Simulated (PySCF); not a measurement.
PySCF 2.14.0, R2SCAN/def2-svp, df: Al2(mu-OH)2(F)4 ([OH][Al]([F])[F].[OH][Al]([F])[F]), 10 atoms. The geometry is a generated start, not checked to be a minimum at this level.

```json
{
  "task": "energy",
  "method": "r2scan",
  "basis": "def2-svp",
  "two_electron_scheme": "density fitting",
  "mol.max_memory": "3000 MB",
  "mf.max_cycle": "100",
  "mf.conv_tol": "1e-09 (default)",
  "mf.grids.level": "3 (default)",
  "basis_functions": "130",
  "grid_points": "143192"
}
```

```xyz
10

Al     1.3287     0.1460    -0.0058
Al    -1.3143    -0.1452     0.0159
O     -0.1301     1.2152    -0.0149
H     -0.2663     2.1611    -0.0561
F      2.0935     0.2306     1.4381
F      2.1061     0.2309    -1.4420
O      0.1437    -1.2151    -0.0024
H      0.2260    -2.1672     0.0015
F     -2.0646    -0.2270     1.4703
F     -2.1228    -0.2293    -1.4046
```

With the defaults (mf.DIIS = CDIIS, mf.diis = true, mf.init_guess = minao, mf.diis_space = 8, mf.damp = 0, mf.diis_start_cycle = 1) it converges in 12 Fock builds. One run each on 2 threads, 1 BLAS thread, with these changes:
- mf.init_guess = 1e
- mf.diis_space = 3
- mf.diis = false, mf.damp = 0.7, mf.diis_start_cycle = 999
- mf.diis_space = 5
- mf.init_guess = atom
- mf.diis = false
- mf.DIIS = ADIIS
- mf.damp = 0.7, mf.diis_start_cycle = 8
- mf.DIIS = EDIIS

Task: Which runs fail or end elsewhere than the default run?

Result: No convergence: mf.DIIS = EDIIS; mf.diis = false (the run ends without SCF convergence in 100 cycles). The rest reach the solution of the defaults.

| setting | Fock builds | end |
|---|---|---|
| mf.init_guess = atom | 11 | same solution |
| the defaults | 12 | same solution |
| mf.diis_space = 5 | 12 | same solution |
| mf.damp = 0.7, mf.diis_start_cycle = 8 | 15 | same solution |
| mf.init_guess = 1e | 16 | same solution |
| mf.diis_space = 3 | 16 | same solution |
| mf.DIIS = ADIIS | 18 | same solution |
| mf.diis = false, mf.damp = 0.7, mf.diis_start_cycle = 999 | 26 | same solution |
| mf.DIIS = EDIIS | 101 | no convergence |
| mf.diis = false | 101 | no convergence |
